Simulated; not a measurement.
```yaml
crystal:
  lattice:
    - [4.20086, -0.00932, 0.33873]
    - [-0.00938, 4.20788, 0.23463]
    - [0.70936, 1.35771, 27.52742]
  atoms:
    - { symbol: In, position: [0.15525, 0.31692, 0.14164] }
    - { symbol: In, position: [0.72393, 0.58895, 0.04503] }
    - { symbol: In, position: [0.00161, 0.15869, 0.36091] }
    - { symbol: In, position: [0.57721, 0.73280, 0.25158] }
    - { symbol: In, position: [0.14661, 0.01597, 0.56713] }
    - { symbol: In, position: [0.41536, 0.58267, 0.47089] }
    - { symbol: P, position: [0.19740, 0.85933, 0.08276] }
    - { symbol: P, position: [0.03905, 0.69625, 0.30631] }
    - { symbol: P, position: [0.61669, 0.27065, 0.19677] }
    - { symbol: P, position: [0.87223, 0.54152, 0.53010] }
    - { symbol: P, position: [0.46332, 0.12057, 0.41582] }
    - { symbol: Ba, position: [0.53244, 0.45566, 0.65343] }
    - { symbol: O, position: [0.97194, 0.95855, 0.65078] }
    - { symbol: Ba, position: [0.39664, 0.34619, 0.80599] }
    - { symbol: Zr, position: [0.95436, 0.90429, 0.72775] }
    - { symbol: O, position: [0.44651, 0.90531, 0.72830] }
    - { symbol: O, position: [0.94797, 0.40554, 0.72753] }
    - { symbol: O, position: [0.88961, 0.85524, 0.80564] }
    - { symbol: Ba, position: [0.28511, 0.20811, 0.95890] }
    - { symbol: Zr, position: [0.83839, 0.78976, 0.88405] }
    - { symbol: O, position: [0.33800, 0.79888, 0.88372] }
    - { symbol: O, position: [0.83863, 0.29920, 0.88294] }
    - { symbol: O, position: [0.78452, 0.77552, 0.96063] }
```

The first 11 atoms are the substrate (InP-zb), the rest the film (BaZrO3-c).

Level of theory: PBE (plane waves to 420 eV, PAW). Spin–orbit coupling is left out; PBE gaps are too small against experiment. Its k-point mesh 6×6×1, Fermi–Dirac width 0.05 eV.

Task: Describe the bonding at the interfaces and say whether the stack has a gap at this level.

Result: A periodic stack without vacuum, cubic BaZrO3 (0 0 1) on zinc-blende InP (0 0 1) (film strained to the substrate, started from cuts of the bulks and a machine-learned relaxation; metallic at this level, with no gap by band count; slabs In6P5 and Ba3O7Zr2, which can lie off the formulas): substrate slab In6P5, film Ba3O7Zr2, surface cells [[1, 0], [1, 1]] and [[0, 1], [-1, 0]], film strained by -0.3 and -0.3 %, outermost planes In/In and BaO/BaO as cut, which need not be the usual terminations and can put a slab off its formula.
| Property | Result |
|---|---|
| interface area | 17.8 Å² |
| period | 27.26 Å |
| heights between the nearest atoms of the two slabs at the two interfaces | 2.28 and 2.30 Å |
| Ba–In contacts across the interfaces within 1.22 times the sum of covalent radii | 8, mean 3.80 Å |
| In–O contacts across the interfaces within 1.22 times the sum of covalent radii | 2, mean 2.35 Å |
| Ba–P contacts across the interfaces within 1.22 times the sum of covalent radii | 2, mean 3.54 Å |
| spin-polarised check at this geometry | falls back to no moment |
